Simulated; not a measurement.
Take SnSe in the rock salt structure (space group Fm-3m, No. 225) as the base.

```yaml
crystal:
  lattice:
    - [0.00000, 3.03021, 3.03021]
    - [3.03021, 0.00000, 3.03021]
    - [3.03021, 3.03021, 0.00000]
  atoms:
    - { symbol: Sn, position: [0.00000, 0.00000, 0.00000] }
    - { symbol: Se, position: [0.50000, 0.50000, 0.50000] }
```

Cartesian axes are those of the cell as printed.

Method: PBE, without spin-orbit coupling, earlier PAW set.

Strains are applied to the cell and any free atomic positions relax.

One change was made to it. Results:

| quantity | base | after |
|---|---|---|
| pressure (mean of the normal stresses, compression positive) | 0.0 GPa | 1.0 GPa |
| energy relative to the base (free energy F) | 0 meV/atom | +6.2 meV/atom |

Q: What was done to the base?
A) tensor shear ε_xz = −1.13 %
B) strain tensor (xx, yy, zz, yz, xz, xy) = (−1.66, +0.45, −0.75, +0.98, −0.97, −1.20) %
C) uniaxial strain ε_yy = −1.33 %

A: B, strain tensor (xx, yy, zz, yz, xz, xy) = (−1.66, +0.45, −0.75, +0.98, −0.97, −1.20) %. For comparison, the energy relative to the base in the other runs: uniaxial strain ε_yy = −1.33 % gives +2.0 meV/atom; tensor shear ε_xz = −1.13 % gives +0.8 meV/atom.

A case with no gap was solved on a k-mesh chosen for an insulator, which is coarse for it. No phonon test of stability was made. All final runs are without spin polarisation.
